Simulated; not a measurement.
## MoSi2: response to strain

The parent structure is MoSi₂ (space group I4/mmm, No. 139; a = 3.2168 Å, c = 7.8746 Å; relaxed with 0.1 eV smearing). Axes: x, y, z lie along a, b, c of the conventional cell.

Strains are applied to the cell and any free atomic positions relax; under biaxial strain the out-of-plane vector relaxes too.

Levels (PAW): PBE (420 eV, scalar-relativistic without spin-orbit coupling); r2SCAN (500 eV, no SOC); PBE+SOC (420 eV, noncollinear with spin-orbit coupling).

Pressures by level, all at the geometries relaxed with PBE:

```json
[
 {"case": "base", "PBE": "0.0 GPa", "r2SCAN": "-3.6 GPa", "PBE+SOC": "0.0 GPa"},
 {"case": "biaxial strain +0.84 %, plane normal [001], relaxed out of plane", "PBE": "-2.5 GPa", "r2SCAN": "-6.1 GPa", "PBE+SOC": "-2.5 GPa"},
 {"case": "biaxial strain +3.64 %, plane normal [001], relaxed out of plane", "PBE": "-9.7 GPa", "r2SCAN": "-13.1 GPa", "PBE+SOC": "-9.7 GPa"},
 {"case": "uniaxial strain ε_xx = +0.47 %", "PBE": "-0.9 GPa", "r2SCAN": "-4.5 GPa", "PBE+SOC": "-0.9 GPa"},
 {"case": "uniaxial strain ε_xx = +1.91 %", "PBE": "-3.5 GPa", "r2SCAN": "-7.1 GPa", "PBE+SOC": "-3.5 GPa"},
 {"case": "uniaxial strain ε_xx = +5.48 %", "PBE": "-9.1 GPa", "r2SCAN": "-12.5 GPa", "PBE+SOC": "-9.1 GPa"}
]
```

Single points use the geometry relaxed with PBE. Their cutoffs differ, which shifts pressures a little. Differences between runs with and without spin-orbit coupling are approximate. No phonon test of stability was made. The runs without spin-orbit coupling are not spin-polarised.
